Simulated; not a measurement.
Abridged output:

```
Pseudopotential: N, paw, valence charge 5
Pseudopotential: Nb, paw, valence charge 13
Crystal: 2 atoms, lattice volume = 21.460 Å³
Basis set: ecut = 500 eV, 537 PW (Γ), exchange–correlation on 96×96×96 points (64 copies of the dense FFT grid, shifted against one another)
Bands: 13, of which v1, the nominal top of the filled ones, is band 9 counted from 1 (8 counted from 0)
Symmetry: 48 space group operations
k-points: 195 of 5832
Functional: x = r2scan, c = r2scan; τ floored in thin density (d = 2e-4 eV/Å³)
SCF iter   1: F=—  HF=-4950.636066 eV  |F-HF|=—  |Δ(HF+E_count)|=         —  Δρ=1.38e-2  dr2=4.35e-2  dr2_τ=1.36e-1  ethr=1.77e-3  ⟨swp⟩=5.3  Hψ=31565  notcnv=0  defer=13
SCF iter   2: F=—  HF=-4950.659447 eV  |F-HF|=—  |Δ(HF+E_count)|=   2.34e-2  Δρ=6.83e-3  dr2=6.06e-3  dr2_τ=1.04e-3  ethr=2.42e-4  ⟨swp⟩=2.0  Hψ=6924  notcnv=0  defer=486
SCF 1 converged in 8 iterations: F = -4950.659670 eV  dr2 = 4.09e-11
SCF converged after 8 iterations
Free energy (F): -4950.659670 eV
Internal energy: -4950.652109 eV  (E = F + TS)
E sigma→0 (E₀):  -4950.655890 eV
Entropy (-TS):   -0.007561 eV (-3.781 meV/atom)
Fermi energy:    20.467306 eV
--- Forces (eV/Å), atoms counted from 1 ---
  atom   1  N     -0.00000000     0.00000000    -0.00000000
  atom   2  Nb     0.00000000    -0.00000000     0.00000000
--- Stress (GPa, compression-positive) ---
        0.000037      -0.000000       0.000000
       -0.000000       0.000037      -0.000000
       -0.000000       0.000000       0.000037
  P = ⅓ Tr σ = 0.0000 GPa (0.000 kbar)
```

Task: What was computed, and what are the main results?

Result: NbN, 2 atoms in the cell, with r2SCAN/PAW, no spin-orbit coupling. The last SCF converged to F = -4950.659670 eV, or -2475.3298 eV per atom, at a pressure of 0.00 GPa. The total energy compares only with runs of the same code, potentials and settings.

Whether these cells are dynamically stable was not tested. The final runs are not spin-polarised. The cell was made from TaN by this change: Ta → Nb.
